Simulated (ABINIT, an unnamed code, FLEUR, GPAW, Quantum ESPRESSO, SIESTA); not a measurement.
# One structure in several programs: GaN (P6_3mc, 4 atoms in the cell)

Self-consistent single point.

```
GaN
1.0
    3.19720     0.00000     0.00000
   -1.59860     2.76886     0.00000
    0.00000     0.00000     5.20700
Ga N
2 2
Cartesian
  1.59860   0.92295   3.07838
  0.00000   1.84590   0.47488
  1.59860   0.92295   5.04454
  0.00000   1.84590   2.44104
```

Shared settings, as the unnamed code writes them: kpoints.mp_grid.grid = 6 6 4; scf.occupations.method = fermi_dirac; scf.occupations.width = 0.0037 Ry. Potentials and cutoffs stand in the table.

| code | model | pressure (GPa) | largest force (eV/Å) | gap on the mesh (eV) | cutoff |
|---|---|---|---|---|---|
| FLEUR | PBEsol, all-electron FLAPW (FLEUR), scalar-relativistic valence | – | 0.054 | 1.768 | Kmax 4.7 1/bohr |
| Quantum ESPRESSO | PBEsol, GBRV 1.5 ultrasoft (PBESOL) pseudopotentials | -2.31 | 0.051 | 1.815 | 50 Ry |
| GPAW | PBEsol, GPAW PAW datasets PBEsol (made by gpaw-setup) | – | 0.070 | 1.917 | 950 eV |
| SIESTA | GGA PBEsol, numerical atomic orbitals TZP, PseudoDojo PBEsol standard norm-conserving potentials (rewritten from UPF to PSML) | 0.16 | 0.074 | 1.827 | grid 350 Ry |
| ABINIT | PBEsol, PAW (JTH v2.0 PBE PAW, files made for PBE) | -1.92 | 0.053 | 1.790 | 707 eV |
| unnamed code | PBEsol, default PAW files made with PBE | -2.98 | 0.050 | 1.794 | default |

A dash marks a value that a program does not give, or that is left out as unsure.

Gaps are read on the mesh.

The spread over the programs that give each value: pressure within 3.14 GPa; largest force within 0.024 eV/Å; gap on the mesh within 0.149 eV.

SIESTA uses small atom-centred bases, whose incompleteness enters pressures, forces and empty levels differently from a plane-wave cutoff. FLEUR treats all electrons, but the usual bases taken here (sphere radii, linearisation, local orbitals, empty states) were not tested for convergence, so the values are no reference for the others. The unnamed code's pressure is given at a fixed set of plane waves, as the other plane-wave codes print theirs; with its correction for the finite basis it is -2.46 GPa (the shift of 0.52 GPa shows how far the cutoff is from converged). The pressure of GPAW is left out: its cutoff lies under the one at which its stress was checked. In the pressure, SIESTA (by 2.47) lies more than 1 GPa from the median of the plane-wave programs.

The starting cell comes from a database of published, mostly measured structures (it also holds non-ambient and calculated ones), without a prior relaxation at this level.

Left out of this page: CP2K (unsound by tests on forces, stress, charge or solver warnings).

Keys are those of the unnamed code.
